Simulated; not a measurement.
The reference is CsPbCl$_{3}$ in the cubic perovskite structure (space group Pm-3m, No. 221; a = 5.619 Å).

The change: cell and atoms relaxed at a pressure of 30 GPa.

Levels (PAW): PBEsol (420 eV, scalar-relativistic without spin-orbit coupling); r2SCAN (500 eV, no spin-orbit coupling).

The geometry is relaxed with PBEsol.

PBEsol pressure: 30.0 GPa

With r2SCAN at the same geometry, the pressure goes up by 3.7 GPa (30.0 GPa → 33.7 GPa).

Single points use the geometry relaxed with PBEsol. Their cutoffs differ, which shifts pressures a little. The mesh was chosen for an insulator and is coarse for the gapless case. Load acts through the strain it causes; cell and atoms are relaxed under it. Whether these cells are dynamically stable was not tested. Competing high-pressure phases were not computed. All final runs are without spin polarisation. Many cubic perovskites are stable only at high temperature; tilts and polar distortions were not tested. This is not the structure that CsPbCl3 has at room temperature and ambient pressure.
